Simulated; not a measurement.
# OH on monolayer 1H MoS2, one in a 3x3 cell, started at the site 'hollow S-S-S'

Host crystal: monolayer 1H MoS2, with a band gap (PBE, scalar-relativistic without spin-orbit coupling).

Computed with PBE (plane waves to 420 eV, PAW).

Model: 29-atom slab, 2x2x1 mesh, Fermi-Dirac 0.01 eV, dipole correction, 1 atoms held, the rest relaxed; no symmetry held; spin-polarised, ending with about 1.0 μB a cell; orders that need a larger cell were not tried, no spin-orbit, no U, no dispersion correction. At the end it is bonded to S. In PBE it is, or lies within 0.03 eV of, the lowest of the starts that converged.

```
Quantity                                                                                                                                          Value
--------------------------------------------------------------------------------------  ---------------------------------------------------------------
adsorption energy against H2O(g) − ½ H2(g)                                                                                                      2.48 eV
change of the step from the bottom to the top vacuum level, against the clean slab                                                             -0.10 eV
energy released by relaxation                                                                                                                   3.05 eV
height of the binding atom over the mean of the host atoms within 0.3 Å of the top one                                                          1.763 Å
magnetic moment of the cell                                                                                                                     1.00 μB
nearest host atoms of the binding atom                                                                            S at 1.86 Å, S at 3.12 Å, S at 3.37 Å
largest move of a host atom                                                                                                                      0.03 Å
note                                                                                    in the relaxation the adsorbate left its starting site by 1.3 Å
cost                                                                                                             about 30 core-minutes (a rough figure)
```

A negative adsorption energy means that the adsorbate is more stable on the surface than in its reference.
